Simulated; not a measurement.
The reference is MgO in the rock salt structure (space group Fm-3m, No. 225; a = 4.2539 Å). Axes: x, y, z lie along the cube axes.

The values are results of PBE, PAW, 420 eV (no SOC), not measurements.

For the base:

```
Item                   Result
-------------  --------------
Band gap              4.46 eV
Gap character     direct at Γ
Electron mass  0.34 mₑ (at Γ)
```

The change: uniaxial strain ε_xx = −0.91 %, all other strain components held at zero, atoms relaxed at fixed cell.

Q: Estimate the effect on the stress, band gap, energy relative to the base, gap character and electron mass.

A: The stress (xx, yy, zz, yz, xz, xy; compression positive) is (2.57, 0.83, 0.83, 0.00, 0.00, 0.00) GPa; the band gap increases by 0.08 eV, from 4.46 eV to 4.54 eV; the energy increases by 0.7 meV/atom; the gap character remains direct at Γ; the electron mass stays 0.34 mₑ (at Γ).

Masses are band curvatures over ±0.01 Å⁻¹ around the edge. No phonon test of stability was made. The base started in P3_121 and relaxed to Fm-3m at this level. k-point labels follow each cell's own Brillouin zone.
